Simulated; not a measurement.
The reference is KNbO$_{3}$ in the cubic perovskite structure (space group Pm-3m, No. 221; a = 4.027 Å).

The other end (x = 1) is KNbSe3 in the cubic perovskite structure (space group Pm-3m, No. 221; a hypothetical phase, not in the database extracts checked): 26.90 Å³/atom, gap zero; this end may not be an ambient phase.

All numbers come from PBE (PAW; 420 eV plane waves; no SOC), earlier PAW set.

Before the change:

The volume per atom comes out as 13.06 Å³ and the band gap comes out as 1.53 eV.

It is then changed as follows: a fraction x = 0.167 of the O sites is given to Se, ordered in a cell of 10 atoms (symmetry P4/mmm), with cell and positions relaxed within that symmetry.

Starting cell:

```
CELL_PARAMETERS angstrom
     -4.25107     0.00000     0.00000
      0.00000    -4.25107    -4.25107
      0.00000    -4.25107     4.25107
ATOMIC_POSITIONS crystal
  K  0.00000 0.00000 0.00000
  K  0.00000 0.50000 0.50000
  Nb 0.50000 0.50000 0.00000
  Nb 0.50000 0.00000 0.50000
  O  0.00000 0.50000 0.00000
  Se 0.00000 0.00000 0.50000
  O  0.50000 0.75000 0.75000
  O  0.50000 0.25000 0.25000
  O  0.50000 0.75000 0.25000
  O  0.50000 0.25000 0.75000
```

### Question
What does the calculation give for the volume per atom, band gap, mixing energy and gap character after the change?

### Answer
The volume per atom increases by 2.477 Å³ (13.06 Å³ → 15.53 Å³); the band gap shrinks by 1.05 eV, from 1.53 eV to 0.48 eV; the mixing energy comes out as +0.30 eV/atom (to 0.01 eV only: unlike meshes or grids) (against an end that may be hypothetical); the gap character (in this cell's own zone, which can be folded) amounts to indirect, Z → Γ.

These are small ordered cells, not random alloys; other orderings at the same x differ. Whether these cells are dynamically stable was not tested. All final runs are without spin polarisation. Many cubic perovskites are stable only at high temperature; tilts and polar distortions were not tested. KNbSe3 has a high density of states at the Fermi level and may be magnetic at this level. At x(Se) = 0.167 the cell keeps the perovskite network but stretches strongly along the Nb–Se–Nb chains; symmetry holds the atoms of the parallel Nb–O–Nb chains centred, with long Nb–O bonds of 2.39 Å, and the gap and mixing energy belong to this constrained structure. The cubic cell is not the structure that KNbO3 has at room temperature and ambient pressure. Labels are those of the standard path for the cell's own space group.
